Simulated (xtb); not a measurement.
xtb 6.7.1, GFN1-xTB: Cc1sc(-c2cccc(-c3cc4sc(F)cc4s3)c2)c2c1OCCO2, 38 atoms. The geometry is a generated start, not checked to be a minimum at this level.

| Item | Value |
|---|---|
| method | GFN1-xTB |
| --acc | 1 (default) |
| --etemp (K) | 300 (default) |
| detailed input (--input) | none: ANC optimiser, Lindh (1995) Hessian, microcycle=20, maxdispl=1.0, hlow=0.01 (default) |
| basis functions | 144 |
| valence electrons | 126 |

The structure is relaxed from this start with --opt LEVEL for the levels crude, sloppy, loose, lax, normal, tight, vtight, extreme, once each. Up to the end of the extreme run atoms move by at most 1.6 Å along an axis.

**Question.** Which level is enough to come within 5 meV of the tightest end point?

**Answer.** normal: 44 cycles against 94, ending 2.7 meV above.

| level | cycles | energy above the extreme run (meV) | gradient norm (eV/Å) |
|---|---|---|---|
| crude | 4 | 130 | 0.35 |
| sloppy | 22 | 17 | 0.086 |
| loose | 24 | 14 | 0.13 |
| lax | 27 | 12 | 0.10 |
| normal | 44 | 2.7 | 0.0095 |
| tight | 68 | 0.70 | 0.0038 |
| vtight | 94 | under 0.01 | 0.0022 |
| extreme | 94 | — | 0.0022 |
